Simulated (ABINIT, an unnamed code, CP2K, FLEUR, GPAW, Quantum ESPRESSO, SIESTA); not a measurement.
**One structure in several programs: Ca₂GaCu₂ (Immm, 5 atoms in the cell)**

Self-consistent single point.

```xyz
5
Lattice="-2.1869 2.7286 4.5802 2.1869 -2.7286 4.5802 2.1869 2.7286 -4.5802" Properties=species:S:1:pos:R:3 pbc="T T T"
Ca     2.1869     0.0000     2.7984
Ca     0.0000     2.7286     1.7818
Ga     0.0000     0.0000     0.0000
Cu     0.0000     1.3451     4.5802
Cu     2.1869     1.3836     0.0000
```

All programs got the same cell, k-point mesh and kind of occupations (in the unnamed code's words: kpoints.mp_grid.grid = 5 5 5; scf.occupations.method = fermi_dirac; scf.occupations.width = 0.1 eV); potentials, basis and cutoffs are each program's usual ones.

| code | model | pressure (GPa) | largest force (eV/Å) | k-points | cutoff |
|---|---|---|---|---|---|
| ABINIT | PBEsol, PAW (JTH v2.0 PBE PAW, files made for PBE) | -4.60 | 0.046 | 27 | 816 eV |
| Quantum ESPRESSO | PBEsol, GBRV 1.5 ultrasoft (PBESOL) pseudopotentials | -4.81 | 0.047 | 27 | 50 Ry |
| SIESTA | GGA PBEsol, numerical atomic orbitals DZP, PseudoDojo PBEsol standard norm-conserving potentials (rewritten from UPF to PSML) | 1.46 | 0.147 | 63 | grid 400 Ry |
| GPAW | PBEsol, GPAW PAW datasets PBEsol (made by gpaw-setup) | -4.07 | 0.032 | 27 | 850 eV |
| CP2K | PBEsol, GPW, DZVP-MOLOPT-SR-GTH basis, GTH-PBE potentials (GTH_POTENTIALS) | -3.75 | 0.039 | 63 | grid 600 Ry |
| unnamed code | PBEsol, default PAW files made with PBE | -4.52 | 0.045 | 27 | 420 eV |
| FLEUR | PBEsol, all-electron FLAPW (FLEUR), scalar-relativistic valence | – | 0.047 | 27 | Kmax 3.8 1/bohr |

Size of the force on each atom (eV/Å): Sizes of forces hide their directions.

| code | Ca1 | Ca2 | Ga3 | Cu4 | Cu5 |
|---|---|---|---|---|---|
| ABINIT | 0.046 | 0.046 | 0.000 | 0.040 | 0.040 |
| Quantum ESPRESSO | 0.047 | 0.047 | 0.000 | 0.034 | 0.034 |
| SIESTA | 0.147 | 0.147 | 0.000 | 0.070 | 0.070 |
| GPAW | 0.032 | 0.032 | 0.000 | 0.018 | 0.018 |
| CP2K | 0.034 | 0.034 | 0.000 | 0.039 | 0.039 |
| unnamed code | 0.045 | 0.045 | 0.000 | 0.041 | 0.041 |
| FLEUR | 0.047 | 0.047 | 0.000 | 0.036 | 0.036 |

A dash marks a value that a program does not give, or that is left out as unsure.

The spread over the programs that give each value: pressure within 6.27 GPa; largest force within 0.115 eV/Å.

The starting cell comes from a database of computed structures (which also holds hypothetical and non-ambient phases and stackings), without a prior relaxation at this level. Its lattice was rescaled by a random factor within 2.5 % of one. On the unnamed code's run: Spin polarisation is off. In the base run, with a pressure of about -4 GPa the cell is away from its equilibrium volume at this level.

Problem. Why do the programs differ, and what cannot be compared?

Solution. Differences of this kind can come from the potentials, where these differ, and from what each basis and cutoff leave unconverged. The valence holds different numbers of electrons (ABINIT 71, Quantum ESPRESSO 77, SIESTA 71, GPAW 45, CP2K 55, the unnamed code 71, FLEUR 55). The zero of total energies and Fermi levels follows the potentials and each program's conventions, so they are not compared here. SIESTA and CP2K use small atom-centred bases, whose incompleteness enters pressures, forces and empty levels differently from a plane-wave cutoff. FLEUR treats all electrons, but the usual bases taken here (sphere radii, linearisation, local orbitals, empty states) were not tested for convergence, so the values are no reference for the others. The unnamed code's pressure is given at a fixed set of plane waves, as the other plane-wave codes print theirs. The programs reduce the same mesh by symmetry to different extents, which changes the work and not the result. In the pressure, SIESTA (by 6.02) lies more than 1 GPa from the median of the plane-wave programs. In the largest force, SIESTA (0.147 eV/Å) stands apart from the plane-wave programs (0.032 to 0.047 eV/Å).

Left out of this page: Elk (not drawn, or without a comparable value).

Keys are those of the unnamed code.
